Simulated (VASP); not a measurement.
ZrS2: energy against strain

ZrS2 (1T layered, P-3m1, 22.156 Å³/atom and stress up to 0.15 GPa in the relaxed cell, c along z) under a strain ε along c (axis z), the other axes held. PBEsol in VASP (plane waves, PAW), 480 eV, 10×10×6 Γ-centred mesh, Gaussian smearing 0.05 eV; ions are relaxed, or left where forces stay under 0.02 eV/Å, within the symmetry of each cell.

The energy still falls on stretching from zero strain, by more than the stated stress accounts for: the computed stress holds the set of plane waves fixed, and so misses the change of basis with the cell (Pulay stress), which energies at a fixed cutoff include. That the relaxed cell lies off the minimum of the curve is thus partly a basis-set artefact of the stress.

Here s stands for strain and y for E less E0.

```
strain (%)  E less E0 (meV/atom)
----------  --------------------
-3.00                          ?
-1.50                       1.03
-1.00                       0.57
-0.50                       0.24
0.00                        0.00
0.50                       -0.15
1.00                       -0.21
1.50                       -0.20
```

Question: Fit y against s with a parabola, and predict the withheld value at s = -3.00.

Answer: Least squares gives y = -0.002 - 0.4029·s + 0.1848·s². Residuals (row less fit): 0.012, -0.016, -0.006, 0.002, 0.007, 0.010, -0.009; standard error 0.013 (degrees of freedom: 4). Twice the quadratic coefficient over the volume, 2 × 0.1848 meV × 10⁴ × 0.1602 / 22.156 Å³, is the elastic constant C33 = 26.7 ± 0.8 GPa (± standard error of the fit, which holds the terms cut off). At the withheld row, y = -0.002 - 0.4029 × (-3.0) + 0.1848 × (-3.0)² = 2.870 meV/atom. The calculation gives 3.22 meV/atom, 0.350 meV/atom above the prediction (10.2 % of the range of y in the table). The row lies outside the fitted rows, so this is an extrapolation. From the scatter of the fitted rows alone, a prediction at this place has a standard error of 0.049 meV/atom, so the miss is 7.1 times that.

A polynomial of degree 3 through the 12 other runs of the series gives 3.20 there, so most of the miss is curvature that the fit leaves out. For ZrS2: without a dispersion term in the relaxation, distances and binding between the weakly bound layers, chains or molecules are unreliable, and so is what depends on them. Rows are the converged runs of the series near zero and its far end, less any whose ions stayed unrelaxed beside relaxed ones; series whose fitted rows scatter by over a few per cent of the range, as at a crossing or softening among them, aren't shown in this form. Most that stay on the fit to the last digits aren't either.
